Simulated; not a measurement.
# Thickness series in MoSe2

Consider MoSe$_{2}$ in the 2H-MoS2 type structure (space group P6_3/mmc, No. 194; layered, stacked along the Cartesian z axis).

```cif
data_Mo2Se4
_chemical_formula_sum 'Mo2 Se4'
_space_group_name_H-M_alt 'P63/mmc'
_space_group_IT_number 194
_space_group_name_Hall '-P 6c 2c'
_cell_length_a 3.27711
_cell_length_b 3.27711
_cell_length_c 12.73180
_cell_angle_alpha 90.000
_cell_angle_beta 90.000
_cell_angle_gamma 120.000
loop_
_atom_site_label
_atom_site_type_symbol
_atom_site_symmetry_multiplicity
_atom_site_Wyckoff_symbol
_atom_site_fract_x
_atom_site_fract_y
_atom_site_fract_z
_atom_site_occupancy
Mo1 Mo 2 c 0.33333 0.66667 0.25000 1
Se1 Se 4 f 0.66667 0.33333 0.11852 1
```

Free-standing slabs (3 atom(s) a layer) normal to the stacking axis with 15 Å of vacuum; in-plane cell relaxed.

Method: DFT with PBE-D3(BJ), PAW potentials and a 420 eV plane-wave cutoff, no spin-orbit coupling.

Notes on the quantities. excess energy per area of both faces: slab less bulk energy over the cell's area: twice a surface energy.

| case | band gap | gap character | excess energy per area of both faces |
|---|---|---|---|
| base | 0.74 eV | – | – |
| 1 layer | 1.55 eV | direct at K | 0.56 J/m² |
| 2 layers | 1.10 eV | indirect, Γ → K–Γ (47 % along) | 0.58 J/m² |
| 3 layers | 0.92 eV | indirect, Γ → K–Γ (45 % along) | 0.59 J/m² |
| 4 layers | 0.85 eV | indirect, Γ → K–Γ (45 % along) | 0.59 J/m² |

The excess energy carries the mismatch between the slab's and the bulk's meshes. Stability against distortions was not tested. k-point labels follow each cell's own Brillouin zone.
